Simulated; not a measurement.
A computed series for WS2: stacking variants

Start from WS₂ (space group R3m, No. 160; layered, stacked along the Cartesian z axis).

```
WS2
1.0
    1.57879     0.91152     6.04186
   -1.57879     0.91152     6.04186
    0.00000    -1.82303     6.04186
W S
1 2
Direct
  0.99934   0.99934   0.99934
  0.57921   0.57921   0.57921
  0.75274   0.75274   0.75274
```

Each stacking is fully relaxed; a/√3 is a third of the long diagonal of a hexagonal layer's cell, and shifts in brackets are in units of the in-plane vectors.

Method: PBE-D3(BJ), spin-orbit coupling left out, earlier PAW set.

Notes on the quantities. gap character: in this cell's own zone, which can be folded; energy relative to the base: σ→0.

```json
[
 {"case": "base", "band gap": "0.91 eV", "gap character": "–", "energy relative to the base": "0 meV/atom", "density": "7.89 g/cm³", "shortest interatomic distance": "2.407 Å"},
 {"case": "two layers a cell, second shifted by a/√3 one way, start P-6m2", "band gap": "0.90 eV", "gap character": "indirect, Γ → K–Γ (47 % along)", "energy relative to the base": "0 meV/atom", "density": "7.89 g/cm³", "shortest interatomic distance": "2.407 Å"},
 {"case": "two layers a cell, second turned by 180° and shifted by a/√3 one way, start P6_3/mmc", "band gap": "1.26 eV", "gap character": "indirect, Γ → k = (0.167, 0.167, 0) in the run's primitive reciprocal basis", "energy relative to the base": "+31 meV/atom", "density": "7.21 g/cm³", "shortest interatomic distance": "2.408 Å"},
 {"case": "two layers a cell, second turned by 180° and shifted by a/√3 the other way, start P6_3/mmc", "band gap": "0.88 eV", "gap character": "indirect, Γ → K–Γ (47 % along)", "energy relative to the base": "0 meV/atom", "density": "7.87 g/cm³", "shortest interatomic distance": "2.408 Å"},
 {"case": "one layer a cell, next layer not shifted, start P-6m2", "band gap": "1.28 eV", "gap character": "indirect, A → k = (0.167, 0.167, 0) in the run's primitive reciprocal basis", "energy relative to the base": "+32 meV/atom", "density": "7.18 g/cm³", "shortest interatomic distance": "2.408 Å"},
 {"case": "two layers a cell, second turned by 180° and not shifted, start P6_3/mmc", "band gap": "0.96 eV", "gap character": "indirect, Γ → K–Γ (47 % along)", "energy relative to the base": "+7 meV/atom", "density": "7.79 g/cm³", "shortest interatomic distance": "2.408 Å"}
]
```

Spin-orbit coupling, missing from the scalar runs, can matter with W. Stability against distortions was not tested. Labels are those of the standard path for the cell's own space group.
